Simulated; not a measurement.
A 95-atom cell of Si vacancy + B on the C site in 4H silicon carbide, charge −1, off equilibrium (a step of a relaxation). Level of theory: PBE, PAW (plane waves to 420 eV). 2×2×2 shifted k-points, spin-polarised from a moment of 2 μB. The relaxation began from host sites, with small random moves.

```
95
Lattice="9.282 0.000 0.000 0.000 10.718 0.000 0.000 0.000 10.129" Properties=species:S:1:pos:R:3 pbc="T T T"
Si     0.004    -0.005    10.135
Si    -0.045     1.821     2.512
Si    -0.048     3.604     7.614
Si     1.552     0.894     7.656
Si     1.577     2.627     5.061
Si     1.545     2.671    10.128
Si     1.542     4.468     2.524
C     -0.003     0.009     1.898
B      0.026     0.051     6.943
C      0.001     1.728     4.451
C      0.002     3.574     9.509
C      1.552     0.859     9.452
C      1.544     2.682     1.905
C      1.520     2.626     6.959
C      1.541     4.462     4.431
Si    -0.004     5.365     5.069
Si     0.006     5.362    10.122
Si     0.002     7.146     2.540
Si     0.006     8.987     7.574
Si     1.540     6.253     7.602
Si     1.556     8.083     5.103
Si     1.538     8.036    10.127
Si     1.495     9.800     2.546
C      0.007     5.357     1.902
C     -0.008     5.355     6.961
C      0.014     7.135     4.494
C     -0.042     8.951     9.540
C      1.539     6.256     9.504
C      1.553     8.038     1.891
C      1.601     8.033     6.987
C      1.587     9.780     4.442
Si     3.111    -0.052     5.039
Si     3.099    -0.004    10.134
Si     3.099     1.788     2.524
Si     3.087     3.572     7.601
Si     4.644     0.885     7.599
Si     4.639     2.687     5.059
Si     4.637     2.687    10.123
Si     4.642     4.462     2.523
C      3.085    -0.001     1.897
C      3.110    -0.051     6.935
C      3.093     1.846     4.438
C      3.088     3.568     9.497
C      4.642     0.887     9.495
C      4.639     2.688     1.898
C      4.643     2.673     6.956
C      4.644     4.466     4.445
Si     3.092     5.367     5.068
Si     3.103     5.356    10.126
Si     3.088     7.143     2.538
Si     3.094     8.876     7.574
Si     4.642     6.246     7.603
Si     4.644     8.041     5.072
Si     4.634     8.044    10.129
Si     4.647     9.822     2.526
C      3.102     5.358     1.901
C      3.100     5.358     6.968
C      3.093     7.142     4.444
C      3.096     8.937     9.508
C      4.646     6.255     9.507
C      4.649     8.043     1.896
C      4.648     8.040     6.956
C      4.636     9.830     4.431
Si     6.163     0.045     5.032
Si     6.182     0.001    10.121
Si     6.184     1.785     2.523
Si     6.186     3.580     7.591
Si     7.747     0.851     7.637
Si     7.699     2.641     5.035
Si     7.738     2.675    10.120
Si     7.728     4.465     2.537
C      6.194     0.006     1.894
C      6.192     0.059     6.974
C      6.195     1.839     4.465
C      6.192     3.572     9.509
C      7.785     0.867     9.479
C      7.744     2.679     1.899
C      7.788     2.682     6.989
C      7.737     4.471     4.443
Si     6.187     5.364     5.071
Si     6.180     5.359    10.123
Si     6.182     7.139     2.529
Si     6.230     8.971     7.577
Si     7.740     6.251     7.604
Si     7.795     8.040     5.061
Si     7.729     8.034    10.122
Si     7.713     9.772     2.514
C      6.193     5.356     1.904
C      6.194     5.362     6.955
C      6.194     7.139     4.433
C      6.190     8.932     9.509
C      7.742     6.247     9.502
C      7.737     8.033     1.904
C      7.679     8.019     6.958
C      7.770     9.873     4.445
```

Question: Which atoms (counted from 1) feel the largest forces, and how much energy is released by the end of this relaxation?

Answer: 
```tsv
atom	Fx	Fy	Fz	size (eV/Å)
Si4	1.59	0.18	-2.59	3.04
Si69	2.41	0.24	1.50	2.85
Si2	1.28	-1.67	1.61	2.65
Si68	-0.81	1.85	-1.59	2.57
C12	0.06	0.52	2.37	2.43
Si87	1.04	1.71	1.30	2.39
```
Relaxation lowers the energy by 2.19 eV.
